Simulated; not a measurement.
A 32-atom cell of Pt vacancy + C interstitial in fcc Pt, charge 0, off equilibrium (a step of a relaxation). Method: PBE, PAW (plane waves to 420 eV). 6×6×6 shifted k-points, no spin polarisation. The relaxation began from host sites. No random moves were made, so the site's symmetry is held. Other starts of this defect can end lower.

```
32
Lattice="7.940 0.000 0.000 0.000 7.940 0.000 0.000 0.000 7.940" Properties=species:S:1:pos:R:3 pbc="T T T"
Pt     0.000     1.985     1.985
Pt     1.985     0.000     1.985
Pt     1.985     1.985     0.000
Pt     0.000     0.000     3.970
Pt     0.000     1.985     5.955
Pt     1.985     0.000     5.955
Pt     1.985     1.985     3.970
Pt     0.000     3.970     0.000
Pt     0.000     5.955     1.985
Pt     1.985     3.970     1.985
Pt     1.985     5.955     0.000
Pt     0.000     3.970     3.970
Pt     0.000     5.955     5.955
Pt     1.985     3.970     5.955
Pt     1.985     5.955     3.970
Pt     3.970     0.000     0.000
Pt     3.970     1.985     1.985
Pt     5.955     0.000     1.985
Pt     5.955     1.985     0.000
Pt     3.970     0.000     3.970
Pt     3.970     1.985     5.955
Pt     5.955     0.000     5.955
Pt     5.955     1.985     3.970
Pt     3.970     3.970     0.000
Pt     3.970     5.955     1.985
Pt     5.955     3.970     1.985
Pt     5.955     5.955     0.000
Pt     3.970     3.970     3.970
Pt     3.970     5.955     5.955
Pt     5.955     3.970     5.955
Pt     5.955     5.955     3.970
C      1.489     0.000     0.000
```

Task: Which atoms (counted from 1) feel the largest forces, and how much energy is released by the end of this relaxation?

Result: 
```csv
atom,Fx,Fy,Fz,size (eV/Å)
C32,1.55,0.00,0.00,1.55
Pt16,1.01,0.00,0.00,1.01
Pt6,-0.80,0.00,0.12,0.81
Pt2,-0.80,0.00,-0.12,0.81
Pt11,-0.80,0.12,0.00,0.81
Pt3,-0.80,-0.12,0.00,0.81
```
Relaxation lowers the energy by 0.89 eV.
